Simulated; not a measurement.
Take Pd in the fcc (Cu type) structure (space group Fm-3m, No. 225; a = 3.9428 Å) as the base. Axes: x, y, z lie along the cube axes.

The values are results of PBE (plane waves to 420 eV, PAW, scalar-relativistic without spin-orbit coupling), not measurements.

Strains are applied to the cell and any free atomic positions relax.

One change was made to it. Results:

```csv
quantity,base,after
"pressure (mean of the normal stresses, compression positive)",0.0 GPa,1.1 GPa
energy relative to the base (free energy F),0 meV/atom,+0.4 meV/atom
```

Task: Which of these changes matches the shifts?
A. uniaxial strain ε_zz = −0.66 %
B. strain tensor (xx, yy, zz, yz, xz, xy) = (−0.15, −1.08, −0.98, −0.58, +0.01, +0.24) %
C. uniaxial strain ε_xx = −2.45 %

Result: A, uniaxial strain ε_zz = −0.66 %. For comparison, the energy relative to the base in the other runs: strain tensor (xx, yy, zz, yz, xz, xy) = (−0.15, −1.08, −0.98, −0.58, +0.01, +0.24) % gives +4.8 meV/atom; uniaxial strain ε_xx = −2.45 % gives +6.0 meV/atom.

Without a gap, meshes like the base's 20×20×20 leave anisotropic stresses uncertain by several tenths of a GPa, and small strain energies with them. No phonon test of stability was made. The final runs are not spin-polarised.

The program is a code for electronic structure.
